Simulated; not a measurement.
# A self-consistent single point of InI (Cmcm, 4 atoms in the cell) with the unnamed code

Method: LDA (PW92), default PAW files made with PBE (plane waves; the unnamed code).

Input as run:

Unnamed-code input:
```yaml
# InI
crystal:
  lattice:
    - [2.417969, -6.400467, 0.000000]
    - [2.417969, 6.400467, 0.000000]
    - [0.000000, 0.000000, 4.809472]
  atoms:
    - { symbol: In, position_ang: [2.417969, 1.321952, 1.202368] }
    - { symbol: In, position_ang: [2.417969, -1.321952, 3.607104] }
    - { symbol: I, position_ang: [2.417969, 4.530251, 1.202368] }
    - { symbol: I, position_ang: [2.417969, -4.530251, 3.607104] }
basis:
  ecutwfc: 420.0
kpoints:
  mp_grid: { grid: [6, 6, 5] }
hamiltonian:
  xc: lda
  pseudopotentials: { kind: paw }
scf:
  occupations: { method: fixed }
output:
  forces: true
  eigenvalues: true
  stress: true
```

Output, abridged:

```
WARN dft: RAYON_NUM_THREADS=1 ignored (pool sized by the plan → 1); use --threads N
Pseudopotentials: kind: paw
Pseudopotential: In, paw, valence charge 13
Pseudopotential: I, paw, valence charge 17
Crystal: 4 atoms, lattice volume = 148.864 Å³
Basis set: ecut = 420 eV, 2881 PW (Γ)
Bands: 36, of which v1, the nominal top of the filled ones, is band 30 counted from 1 (29 counted from 0)
Symmetry: 8 space group operations
Space group: Cmcm (ITA 63), of the structure as read, at distance tolerance 5.3e-5 Å
k-points: 39 of 180
PAW frozen core: In, regenerated for the run's functional, and the local potential with it
PAW frozen core: I, regenerated for the run's functional, and the local potential with it
Initial density: superposition of atomic densities (neutral atoms: chi_scale 0, normalization atom), corrected by the library's trained network
Initial wavefunctions: pseudopotential atomic-orbital guess
Eigensolver: davidson
Functional: x = slater, c = lda
SCF iter   1: F=—  HF=-25627.611859 eV  |F-HF|=—  |Δ(HF+E_count)|=         —  Δρ=4.78e-3  dr2=2.09e-2  ethr=1.77e-3  ⟨swp⟩=5.5  Hψ=5003  notcnv=0  defer=151
all-band conjugate gradients solve this SCF's bands
preconditioner: auto → Resta (q_TF=auto, 2.345 Å⁻¹)
SCF iter   2: F=—  HF=-25627.601219 eV  |F-HF|=—  |Δ(HF+E_count)|=   1.06e-2  Δρ=2.17e-3  dr2=4.24e-3  ethr=3.48e-5  ⟨swp⟩=2.0  Hψ=2555  notcnv=0  defer=156
SCF iter   3: F=—  HF=-25627.600082 eV  |F-HF|=—  |Δ(HF+E_count)|=   1.14e-3  Δρ=3.96e-4  dr2=2.03e-4  ethr=7.07e-6  ⟨swp⟩=2.1  Hψ=2201  notcnv=0  defer=156
SCF iter   4: F=—  HF=-25627.600045 eV  |F-HF|=—  |Δ(HF+E_count)|=   3.68e-5  Δρ=1.35e-4  dr2=3.35e-5  ethr=3.39e-7  ⟨swp⟩=2.0  Hψ=2510  notcnv=0  defer=151
SCF iter   5: F=—  HF=-25627.600053 eV  |F-HF|=—  |Δ(HF+E_count)|=   8.00e-6  Δρ=2.70e-5  dr2=1.22e-6  ethr=5.58e-8  ⟨swp⟩=2.0  Hψ=2510  notcnv=0  defer=137
SCF iter   6: F=—  HF=-25627.600053 eV  |F-HF|=—  |Δ(HF+E_count)|=   6.61e-9  Δρ=1.08e-5  dr2=1.63e-7  ethr=2.03e-9  ⟨swp⟩=2.0  Hψ=2510  notcnv=0  defer=137
SCF iter   7: F=-25627.600053 eV  HF=-25627.600053 eV  |F-HF|=9.80e-9  |Δ(HF+E_count)|=   2.80e-8  Δρ=2.95e-6  dr2=1.24e-8  ethr=1.67e-10  ⟨swp⟩=12.7  Hψ=7505  notcnv=0
SCF 1 converged in 7 iterations: F = -25627.600053 eV  dr2 = 1.24e-8
SCF converged after 7 iterations
Free energy (F): -25627.600053 eV
Harris-Foulkes:  -25627.600053 eV  (|F-HF|=9.80e-9)
Internal energy: -25627.600053 eV  (E = F + TS)
E sigma→0 (E₀):  -25627.600053 eV
Fermi energy:    5.689714 eV
--- Per-component energies (eV) ---
  E_band       = -900.655562
  E_kinetic    = 857.245908
  E_local      = -6412.781485  (includes V_loc(G=0)·N_el)
  E_nonlocal   = 566.402212
  E_hartree    = 2987.835696
  E_xc         = -681.878823
  E_vxc        = -458.929200  (∫ρ·V_xc dr)
  E_paw        = -17339.888559  (= ΣΔE_a)
  E_vpaw       = -1428.258698  (= ΣTr[D̂ρ^β])
  E_aug_tail   = 0.000159  (compensation charges beyond the density's cutoff)
  E_ewald      = -5606.666664
  E_core_change = 2.131503  (= ΣΔE_core)
  E_smearing   = -0.000000  (= −TS)
  E_closure    = -0.000000  (closes the sum)
  Σ components = -25627.600053   (vs F -25627.600053, Δ=0.00e0)
--- Forces (eV/Å), atoms counted from 1 ---
  atom   1  In     0.00000000     0.02501823     0.00000000
  atom   2  In     0.00000000    -0.02501823     0.00000000
  atom   3  I      0.00000000     0.01676437     0.00000000
  atom   4  I      0.00000000    -0.01676437     0.00000000
  max |Σ_I F_I| component: 3.47e-18 eV/Å
--- Stress (GPa, compression-positive) ---
       -2.217863       0.000000       0.000000
        0.000000      -2.105379       0.000000
        0.000000       0.000000      -2.196695
  P = ⅓ Tr σ = -2.1733 GPa (-21.733 kbar)
  The stress holds the Pulay correction. Without it, at fixed plane waves, as pw.x and ABINIT print it: P = -2.1981 GPa
--- Band table (eV; the first three rows and the last of 39) ---
  k-point 0: bands = ["-38.5856", "-38.5855", "-38.5847", "-38.5845", "-38.5841", "-38.5839", "-38.5817", "-38.5816", "-38.5815", "-38.5811", "-7.9382", "-7.9055", "-7.8731", "-7.8570", "-7.8423", "-7.8344", "-7.8339", "-7.8189", "-7.8182", [...]
  k-point 1: bands = ["-38.5855", "-38.5855", "-38.5847", "-38.5845", "-38.5841", "-38.5839", "-38.5817", "-38.5816", "-38.5815", "-38.5811", "-7.9220", "-7.8996", "-7.8730", "-7.8613", "-7.8509", "-7.8304", "-7.8282", "-7.8229", "-7.8165", [...]
  k-point 2: bands = ["-38.5855", "-38.5855", "-38.5847", "-38.5846", "-38.5840", "-38.5840", "-38.5816", "-38.5816", "-38.5814", "-38.5812", "-7.8925", "-7.8775", "-7.8761", "-7.8659", "-7.8619", "-7.8407", "-7.8213", "-7.8209", "-7.8165", [...]
  k-point 38: bands = ["-38.5856", "-38.5855", "-38.5847", "-38.5846", "-38.5840", "-38.5840", "-38.5816", "-38.5816", "-38.5813", "-38.5813", "-7.8957", "-7.8942", "-7.8626", "-7.8578", "-7.8494", "-7.8377", "-7.8259", "-7.8182", "-7.8150", [...]
```

The run converged in 7 iterations.

The starting cell comes from a database of computed structures (which also holds hypothetical and non-ambient phases and stackings), without a prior relaxation at this level. Its lattice was rescaled by up to half a per cent. Spin-orbit coupling is off. The unnamed code's pressure includes its estimate of the finite-basis (Pulay) stress.
